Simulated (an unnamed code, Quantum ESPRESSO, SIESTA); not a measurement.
# MnCoN₂ (R3m, 4 atoms in the cell) computed with different codes at matched settings

Self-consistent single point.

```xyz
4
Lattice="1.4637 0.8451 4.7527 -1.4637 0.8451 4.7527 0.0000 -1.6902 4.7527" Properties=species:S:1:pos:R:3 pbc="T T T"
Mn     0.0000     0.0000     2.6576
Co     0.0000     0.0000     9.8480
N      0.0000     0.0000     0.9443
N      0.0000     0.0000     8.0017
```

Shared settings, as the unnamed code writes them: kpoints.mp_grid.grid = 12 12 12; scf.occupations.method = gaussian; scf.occupations.width = 0.02 Ry. Potentials and cutoffs stand in the table.

| code | model | pressure (GPa) | largest force (eV/Å) | cutoff |
|---|---|---|---|---|
| Quantum ESPRESSO | LDA (PZ), GBRV 1.5 ultrasoft (LDA) pseudopotentials | 8.71 | 0.339 | 50 Ry |
| SIESTA | LDA PW92, numerical atomic orbitals DZP, PseudoDojo LDA standard norm-conserving potentials (rewritten from UPF to PSML) | 10.77 | 0.324 | grid 400 Ry |
| unnamed code | LDA (PW92), PAW files made with PBE | 7.65 | 0.268 | default |

Size of the force on each atom (eV/Å): Sizes of forces hide their directions.

```json
[
 {"code": "Quantum ESPRESSO", "Mn1": "0.126", "Co2": "0.041", "N3": "0.339", "N4": "0.253"},
 {"code": "SIESTA", "Mn1": "0.090", "Co2": "0.050", "N3": "0.324", "N4": "0.280"},
 {"code": "unnamed code", "Mn1": "0.050", "Co2": "0.010", "N3": "0.268", "N4": "0.228"}
]
```

In all three runs spin polarisation is off, so a magnetic state, if there is one, cannot be reached.

The spread over the programs that give each value: pressure within 3.12 GPa; largest force within 0.071 eV/Å.

SIESTA uses small atom-centred bases, whose incompleteness enters pressures, forces and empty levels differently from a plane-wave cutoff. The unnamed code's pressure is given at a fixed set of plane waves, as the other plane-wave codes print theirs; with its correction for the finite basis it is 8.29 GPa (the shift of 0.64 GPa shows how far the cutoff is from converged). The same LDA comes in different parametrisations, which differ slightly. In the pressure, SIESTA (by 2.60) lies more than 1 GPa from the median of the plane-wave programs.

The starting cell comes from a database of computed structures (which also holds hypothetical and non-ambient phases and stackings), without a prior relaxation at this level. Its lattice was rescaled by a random factor within 2.5 % of one.

Keys are those of the unnamed code.
